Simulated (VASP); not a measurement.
**BN: energy against volume**

BN (zinc blende, F-43m, 5.753 Å³/atom and stress up to 0.30 GPa in the relaxed cell, cube axes along x, y and z) under an equal strain ε along all three axes. LDA in VASP (plane waves, PAW), 600 eV, 14×14×14 Γ-centred mesh, Gaussian smearing 0.05 eV; ions are relaxed, or left where forces stay under 0.02 eV/Å, within the symmetry of each cell.

Here V stands for volume and E for E less E0.

```
volume (Å³/atom)  E less E0 (meV/atom)  pressure (GPa)
----------------  --------------------  --------------
5.414                            27.78           26.89
5.498                            15.48           19.49
5.582                             6.85           12.50
5.667                             1.72            5.91
5.753                             0.00           -0.30
5.839                             1.52           -6.15
5.927                             6.20          -11.66
6.015                            13.85          -16.85
6.105                            24.41          -21.72
6.286                                ?               ?
```

Task: Using the third-order Birch-Murnaghan form, a cubic in V^(-2/3), estimate the missing E at V = 6.286 from the other rows, showing the fit.

Result: With u = V^(-2/3) - 0.312, the rows have u = 0.012331, 0.009019, 0.005790, 0.002604, -0.000539, -0.003605, -0.006665, -0.009650, -0.012629. Least squares gives E = 0.081 + 203.05·u + 167306·u² - 117022·u³. Residuals (row less fit): -0.025, 0.044, 0.007, -0.022, -0.020, -0.009, 0.006, 0.043, -0.026; standard error 0.035 (degrees of freedom: 5). Its minimum lies at u = -0.000606, so V0 = (0.311394)^(-3/2) = 5.755. There d²E/du² = 335000, so B0 = (4/9) × 5.755^(-7/3) × 335000 × 0.160218 = 402 GPa (the last factor turns the table's units into GPa). At the withheld row, u = -0.018404, so E = 0.081 + 203.05 × (-0.018404) + 167306 × (-0.018404)² - 117022 × (-0.018404)³ = 53.741 meV/atom. The calculation gives 53.72 meV/atom, 0.021 meV/atom below the prediction (0.0 % of the range of E in the table). The row lies outside the fitted rows, so this is an extrapolation. From the scatter of the fitted rows alone, a prediction at this place has a standard error of 0.142 meV/atom, so the miss is 0.1 times that.

Other structures, which can take over under pressure, weren't tried. The same form fitted to the pressure column gives B0' = 3.6. Rows are the converged runs of the series near zero and its far end; series whose fitted rows scatter by over a few per cent of the range, as at a crossing or softening among them, aren't shown in this form.
